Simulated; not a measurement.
L1₀ (CuAu-type) FePd, treated with PBE0-D3(BJ) (PAW).

Settings: plane-wave cutoff 460 eV, 10×10×8 k mesh (along the axes of the cell as run), Fermi–Dirac smearing 0.05 eV, spin-polarised with parallel moments, scalar-relativistic PAW data made under PBE.

Computed at the level's own relaxed cell.

Q: Predict the lattice constant a (two-atom tetragonal cell), c axis length (two-atom tetragonal cell) and magnetic moment (largest site, within a sphere).

A: 
- lattice constant a (two-atom tetragonal cell) = 2.708 Å
- c axis length (two-atom tetragonal cell) = 3.705 Å
- magnetic moment (largest site, within a sphere) = 3.44 μB

Moments are spin moments.

The computed numbers hold no vibrational or temperature effects.

The result took roughly 90 core-minutes.
